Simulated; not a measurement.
Start of a relaxation of Mo(P,N) alloy cell Mo2NP (WC type start), prepared with a machine-learned potential:

```
CELL_PARAMETERS angstrom
     -3.06804     5.31536    -0.00435
     -3.06804    -5.31536    -0.00435
      3.07660     0.00000     6.07888
ATOMIC_POSITIONS crystal
  Mo 0.00434 0.51445 0.97766
  Mo 0.23555 0.74566 0.52234
  Mo 0.47861 0.47390 0.97066
  Mo 0.74466 0.71482 0.50755
  Mo 0.03518 0.00534 0.99245
  Mo 0.27610 0.27139 0.52934
  Mo 0.46990 0.00000 0.99232
  Mo 0.75000 0.28010 0.50768
  P  0.95940 0.28723 0.24350
  N  0.20787 0.54213 0.75000
  N  0.46072 0.28928 0.25000
  N  0.71007 0.54398 0.75117
  P  0.95429 0.79571 0.25000
  N  0.20602 0.03993 0.74883
  P  0.46277 0.79060 0.25650
  P  0.71118 0.03882 0.75000
```

Level of theory: PBE (plane waves to 420 eV, PAW). No spin–orbit coupling; the runs are not spin-polarised. Its k-point mesh 7×7×6, Fermi–Dirac width 0.05 eV.

Held fixed: nothing of the cell; free forces relaxed under 0.03 eV/Å.

Question: What does it relax into, and how much energy is released?

Answer: The energy falls by 0.244 eV, and the end has space group C2, which the start had and the run cannot lower.

```
CELL_PARAMETERS angstrom
     -3.07926     5.32274     0.00725
     -3.07926    -5.32274     0.00725
      3.06492     0.00000     6.05146
ATOMIC_POSITIONS crystal
  Mo 0.00122 0.50982 0.98573
  Mo 0.24018 0.74878 0.51427
  Mo 0.48206 0.47247 0.98195
  Mo 0.74405 0.71796 0.50800
  Mo 0.03204 0.00595 0.99200
  Mo 0.27753 0.26794 0.51805
  Mo 0.47499 0.00255 0.99344
  Mo 0.74745 0.27501 0.50656
  P  0.95784 0.28509 0.24337
  N  0.20584 0.54416 0.75000
  N  0.45531 0.29469 0.25000
  N  0.71221 0.54279 0.75348
  P  0.95213 0.79787 0.25000
  N  0.20721 0.03779 0.74652
  P  0.46491 0.79216 0.25663
  P  0.71169 0.03831 0.75000
```
